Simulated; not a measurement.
Start from GaSb in the zinc blende structure (space group F-43m, No. 216; a = 6.2134 Å). Axes: x, y, z lie along the cube axes.

Method: PBE, no spin-orbit coupling.

For the base:

Pressure: 0.0 GPa
Volume per atom: 29.99 Å³

It is then changed as follows: biaxial strain −1.67 %, plane normal [111], relaxed out of plane (Cartesian); in-plane vectors clamped, the third vector and the atoms free.

### Question
Estimate the effect on the pressure and volume per atom.

### Answer
The pressure (mean of the normal stresses, compression positive) goes from zero to 1.3 GPa; the volume per atom falls by 0.773 Å³ (29.99 Å³ → 29.21 Å³).

No phonon test of stability was made. The final runs are not spin-polarised.
